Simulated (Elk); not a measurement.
Elk run on SrBi3 (Pm-3m, 4 atoms in the cell): self-consistent single point.

Method: Elk 10.2.4 with LDA (PW92), all-electron FP-LAPW, Elk's shipped species files, APW+lo basis with extra local orbitals.

```xyz
4
Lattice="5.0497 0.0000 0.0000 0.0000 5.0497 0.0000 0.0000 0.0000 5.0497" Properties=species:S:1:pos:R:3 pbc="T T T"
Sr     0.0000     0.0000     0.0000
Bi     2.5248     2.5248     0.0000
Bi     0.0000     2.5248     2.5248
Bi     2.5248     0.0000     2.5248
```

Reference input (self-consistent single point, DFT, PBEsol, all-electron FP-LAPW, Elk's shipped species files, APW+lo basis with extra local orbitals): xctype = 22; rgkmax = 7.5; stype = 0; swidth = 0.00367493 Ha; ngridk = 5 5 5; gmaxvr = 16 1/bohr; nxlo = 2; lorbcnd = true; lmaxi = 2; maxscl = 100. This run's input differs from it in these lines:

```diff
@@ -2,5 +2,2 @@
   0
-
-xctype
-  22
```

Output (repeated stretches shortened):

```
│ Self-consistent loop started │
│ Loop number : 1 │
 total energy                :     -67906.8794484
│ Loop number : 2 │
 total energy                :     -67906.9523209
RMS change in Kohn-Sham potential (target) :   0.5788813657E-01 (  0.1000000000E-05)
Absolute change in total energy (target)   :   0.7287248225E-01 (  0.1000000000E-03)
│ Loop number : 3 │
 total energy                :     -67906.8789053
RMS change in Kohn-Sham potential (target) :   0.5771653142E-01 (  0.1000000000E-05)
Absolute change in total energy (target)   :   0.5519747778E-01 (  0.1000000000E-03)
│ Loop number : 4 │
   [... lines left out ...]
Absolute change in total energy (target)   :   0.3016228467E-02 (  0.1000000000E-03)
│ Loop number : 13 │
 total energy                :     -67886.4138684
RMS change in Kohn-Sham potential (target) :   0.1237942616E-05 (  0.1000000000E-05)
Absolute change in total energy (target)   :   0.6472102832E-03 (  0.1000000000E-03)
│ Loop number : 14 │
 total energy                :     -67886.4140129
RMS change in Kohn-Sham potential (target) :   0.5895797342E-06 (  0.1000000000E-05)
Absolute change in total energy (target)   :   0.1736634295E-04 (  0.1000000000E-03)
Convergence targets achieved

│ Loop number : 15 │

Energies :
 Fermi                       :     0.232232602349
 total energy                :     -67886.4142219

Density of states at Fermi energy :    93.95306158
 (states/Hartree/unit cell)

Estimated indirect band gap :   0.5227909440E-02
 from k-point      3 to k-point      8
Estimated direct band gap   :   0.2553874977E-01
 at k-point      9

Charges :
 core                        :    232.0000000
 valence                     :    55.00000000
 interstitial                :    7.423375698
 muffin-tins (core leakage)
  species :    1 (Sr)
   atom    1                 :    35.98050096     (  0.2878211597E-04)
  species :    2 (Bi)
   atom    1                 :    81.19870778     (  0.6813454120E-03)
   atom    2                 :    81.19870778     (  0.6813454120E-03)
   atom    3                 :    81.19870778     (  0.6813454120E-03)
 total in muffin-tins        :    279.5766243
 total calculated charge     :    287.0014703
 total charge                :    287.0000000
 error                       :   0.1470305986E-02

│ Self-consistent loop stopped │
```

The run converged in 15 iterations. The count includes the last loop, which Elk runs after its targets are met. 

The starting cell comes from a database of computed structures (which also holds hypothetical and non-ambient phases and stackings), without a prior relaxation at this level. Its lattice was rescaled by a random factor within 2.5 % of one. Spin-orbit coupling is off. Values depend on the basis (sphere radii, cutoffs, local orbitals), which need not be converged. The log's line on a gap gives a spacing of levels on this mesh, which the program prints for metals too.
